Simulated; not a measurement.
# KMgF3: band gap against strain

KMgF3 (cubic perovskite, Pm-3m, 13.327 Å³/atom at rest) under an equal strain ε in the (111) plane with the normal axis free, as in a coherent film. PBE in a plane-wave DFT program (PAW, default set), 420 eV, 8×8×8 Γ-centred mesh, Fermi-Dirac smearing 0.05 eV; ions are relaxed within the symmetry of each cell. Gaps are the smallest over the k-mesh and a band path, without spin-orbit coupling; in all rows the valence edge lies at about 1.3 Å⁻¹ from Γ and the conduction edge at Γ.

Here s stands for strain and Eg for gap.

| strain (%) | gap (eV) |
|---|---|
| 0.00 | 6.96 |
| 0.50 | 6.91 |
| 1.00 | 6.85 |
| 1.50 | 6.80 |
| 2.50 | ? |

Taking a straight line for Eg over the 4 complete rows: Means: s 0.75000, Eg 6.880. About the means, the sum of products is -0.13500 and the sum of squares of s is 1.2500; the slope is their ratio. Least squares gives Eg = 6.961 - 0.1080·s. Residuals (row less fit): -0.001, 0.003, -0.003, 0.001; standard error 0.003 (degrees of freedom: 2). Over these rows the gap moves by -11 ± 0.3 eV per unit strain.

**Question.** Predict the withheld Eg at s = 2.50 from the fit, and compare with the calculation.

**Answer.** Eg = 6.961 - 0.1080 × 2.5 = 6.691 eV. The calculation gives 6.69 eV, which the fit meets to the printed digits. The row lies outside the fitted rows, so this is an extrapolation. The fitted rows scatter only by rounding.

The primitive cell can neither tilt nor turn polar against its symmetry, as such crystals can under strain. Rows are the converged runs of the series near zero and its far end; series whose fitted rows scatter by over a few per cent of the range, as at a crossing or softening among them, aren't shown in this form. Most that stay on the fit to the last digits aren't either.
